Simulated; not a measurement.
For CdO (model structure, started from the BeO type, P4₂/mnm, No. 136, 8 atoms in the cell), LDA (plane waves, PAW) gives:

| Quantity | Result |
|---|---|
| lattice constant a | 5.991 Å |
| lattice parameter c | 3.601 Å |
| bulk modulus B0 | 82.7 GPa |
| cohesive energy | 3.81 eV/atom |
| band gap | 0.02 eV |

Question: What does PBEsol (PAW) give for the same quantities?

Answer: 
- lattice constant a: 6.092 Å (increases by 1.7 %)
- lattice parameter c: 3.626 Å (goes up by 0.7 %)
- bulk modulus: 82.3 GPa (drops by 0.5 %)
- cohesive energy: 3.28 eV/atom (shrinks by 0.53 eV/atom)
- band gap: 0.02 eV (hardly moves)

Changes are worked out from the printed values.

Unless a cell is named, each level is at its own relaxed cell (LDA 16.15, PBEsol 16.82 Å³/atom).

Spin–orbit coupling is included only where a level's name says +SOC; with heavier elements it mostly lowers gaps and can invert bands. Density-functional gaps are differences of (generalised) Kohn–Sham levels.

Caveats: the bulk modulus is −V dP/dV from two relaxed cells at ±2 % in volume (LDA, PBEsol). The program's density-functional and Hartree–Fock values are scalar-relativistic unless marked +SOC, with PAW data made under PBE.

A model structure was made by putting elements into a prototype or built by hand; it is no filed structure, need not be a known phase, and can be a saddle point held by its symmetry.
